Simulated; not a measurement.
Structure of amorphous Si24O49Ag2 (periodic cell):

```
CELL_PARAMETERS angstrom
     10.43358     0.00000     0.00000
      0.00000    10.43358     0.00000
      0.00000     0.00000    10.43358
ATOMIC_POSITIONS crystal
  Si 0.66465 0.90714 0.82924
  Si 0.39860 0.47260 0.00056
  Si 0.03099 0.17830 0.06182
  Si 0.26213 0.06338 0.12975
  Si 0.46684 0.59776 0.47877
  Si 0.36968 0.50251 0.28349
  Si 0.71435 0.65971 0.65301
  Si 0.40699 0.88718 0.98116
  Si 0.40504 0.02687 0.39654
  Si 0.76260 0.89516 0.10662
  Si 0.14338 0.03314 0.51623
  Si 0.61655 0.20452 0.74939
  Si 0.21129 0.69394 0.91407
  Si 0.99287 0.11879 0.36556
  Si 0.67042 0.46393 0.89223
  Si 0.33168 0.29882 0.77850
  Si 0.93850 0.45937 0.00381
  Si 0.07245 0.57750 0.25969
  Si 0.23548 0.55911 0.65073
  Si 0.51496 0.79481 0.23958
  Si 0.85143 0.25124 0.58142
  Si 0.06567 0.13543 0.77060
  Si 0.95409 0.53471 0.52806
  Si 0.06151 0.82349 0.12803
  O  0.42027 0.43950 0.15384
  O  0.97078 0.55934 0.37558
  O  0.53533 0.52336 0.94692
  O  0.00222 0.51910 0.13608
  O  0.28932 0.58407 0.99450
  O  0.00001 0.51413 0.87600
  O  0.72378 0.03954 0.12548
  O  0.37266 0.03377 0.02149
  O  0.65614 0.31176 0.85870
  O  0.28975 0.98453 0.49909
  O  0.10184 0.01859 0.66880
  O  0.47562 0.88702 0.35590
  O  0.34188 0.63943 0.56097
  O  0.10149 0.53165 0.57874
  O  0.21618 0.51392 0.29049
  O  0.31247 0.42954 0.69214
  O  0.76437 0.86455 0.94511
  O  0.94346 0.20621 0.70102
  O  0.42488 0.80294 0.11369
  O  0.11813 0.17906 0.44888
  O  0.69460 0.54882 0.76072
  O  0.66270 0.05777 0.78839
  O  0.90995 0.85241 0.14330
  O  0.88195 0.40084 0.55270
  O  0.29112 0.82621 0.90188
  O  0.19637 0.65360 0.76614
  O  0.45943 0.21836 0.73208
  O  0.52507 0.87398 0.88455
  O  0.35537 0.34408 0.92684
  O  0.77960 0.48489 0.00144
  O  0.70122 0.23983 0.62275
  O  0.03091 0.97085 0.41779
  O  0.02609 0.09575 0.92058
  O  0.08420 0.74410 0.99240
  O  0.66371 0.79377 0.19052
  O  0.69735 0.80697 0.70915
  O  0.43533 0.45377 0.41844
  O  0.86657 0.17334 0.44369
  O  0.97890 0.13595 0.21000
  O  0.15420 0.94802 0.12864
  O  0.10716 0.72881 0.24305
  O  0.19819 0.21990 0.77422
  O  0.60271 0.63450 0.54040
  O  0.32617 0.07610 0.26814
  O  0.50648 0.12649 0.44786
  O  0.18548 0.19384 0.08988
  O  0.45878 0.65168 0.31486
  O  0.95390 0.30530 0.02597
  O  0.85729 0.64645 0.58786
  Ag 0.90119 0.70233 0.85745
  Ag 0.63978 0.11460 0.29306
```

Methods: PBE, scalar-relativistic without spin-orbit coupling; r2SCAN, scalar-relativistic without spin-orbit coupling; HSE06, scalar-relativistic without spin-orbit coupling. Neutral PBE cell, which sets geometry, pressure and energy: sampling: a 2×2×2 Γ-centred mesh; Fermi-Dirac width 0.02 eV; no spin polarisation. Exact exchange is cut at the faces of this 10 Å cell, which leaves hybrid gaps a finite-size error.

A CHGNet melt-quench gave the starting glass, which DFT then relaxed. O atoms were pushed apart under 1.9 Å during the dynamics, to hinder bonds among them. The hot cell started wider than the set density and was brought back towards it in steps. It is the lowest in DFT energy of 2 quenches. It is a model cell: composition and starting density were chosen by hand, and all elements were melted together. No dispersion term was used. Its density started from a set value of 2.45 and ended at 2.45 g/cm³. Cooling (nominally 320 K/ps over its main leg) ran many orders faster than in experiment, which tends to leave more defects and strain. A cell of this size samples the disorder only roughly. The volume was held where the preparation left it. Cycles of charging lowered its energy after that relaxation.

**Question.** Give the pressure, the energy against reference phases and the spacing of the highest filled and lowest empty levels.

**Answer.** 
```yaml
Pressure on a 2×2×2 Γ-centred mesh: -1.39 GPa
Largest force and stress component on that mesh (the relaxation ran on the zone centre alone): 0.03 eV/Å and 2.3 GPa
Energy relative to alpha cristobalite + Ag2O (Pn-3m) (lowest mix at this level among the phases computed, not always the ambient ones): 0.152 eV/atom
Level gap on a 2×2×2 Γ-centred mesh (PBE): 2.60 eV
Level gap at the zone centre (PBE): 2.60 eV
Level gap at the zone centre (r2SCAN): 3.04 eV
Level gap at the zone centre (HSE06): 4.13 eV
Distance between the nearest levels spread over more than a fifth of the atoms or a third of the atoms of their main element (six at least) (PBE, zone centre): 4.58 eV
```

**Question.** At PBE and the zone centre, how localised are the states just below and above the Fermi level (participation number: the atoms over which a state spreads)?

**Answer.** The highest filled state is spread over 2.5 atoms' worth, largest on Ag75, with weights by element (charge in smoothed Voronoi cells) Ag 0.60, O 0.37, Si 0.03. The lowest empty state is spread over 32.0 atoms' worth, largest on Ag74, with weights by element (charge in smoothed Voronoi cells) O 0.61, Si 0.24, Ag 0.15.

At PBE the levels at the filled edge of the gap are localised (band-tail or defect states), and the nearest spread-out levels lie 4.6 eV apart at the zone centre.

Cut-offs for bonds: Si-Si 2.60 Å, Si-O 1.98 Å, Si-Ag 2.82 Å, O-O 1.58 Å, O-Ag 2.53 Å, Ag-Ag 3.19 Å. Two cations that share two anions don't count as bonded, nor two that share one unless they lie closer than Si-Si 2.38 Å, Si-Ag 2.74 Å, Ag-Ag 3.10 Å.

Added carriers, by PBE, scalar-relativistic without spin-orbit coupling on the zone centre alone. Charged cells keep the cell fixed and stand in a uniform background, with no image correction, at a width of 0.01 eV; where the count is odd the moment is locked at 1 μB, unless the neutral cell bore moments. Each starts from the undistorted neutral geometry alone. PBE's self-interaction favours spread-out carriers, so it can miss traps that a hybrid finds.

**Question.** What happens at PBE when the cell takes an extra electron and the atoms relax?

**Answer.** Relaxation lowers the charged cell by 0.15 eV. The largest moves are Ag74 0.44 Å, O30 0.28 Å, O73 0.24 Å, O26 0.18 Å. The level that holds the added charge spreads over 8.1 atoms' worth, most on Ag74 (weight 0.32): a partly localised carrier. Bonds broken: O41-Ag74. Made neutral again at that geometry, the cell lies +0.57 eV from the neutral start.

**Question.** What happens at PBE when the cell takes a hole and the atoms relax?

**Answer.** Relaxation lowers the charged cell by 0.26 eV. The largest moves are Ag75 0.31 Å, O31 0.23 Å, Ag74 0.13 Å, O36 0.12 Å. The level that was emptied spreads over 4.8 atoms' worth, most on Ag75 (weight 0.32): a localised (trapped) carrier, which neighbours of that atom can share. No bond crosses its cut-off with a change of over 0.15 Å (metal-metal contacts aside). Made neutral again at that geometry, the cell lies +0.36 eV from the neutral start.
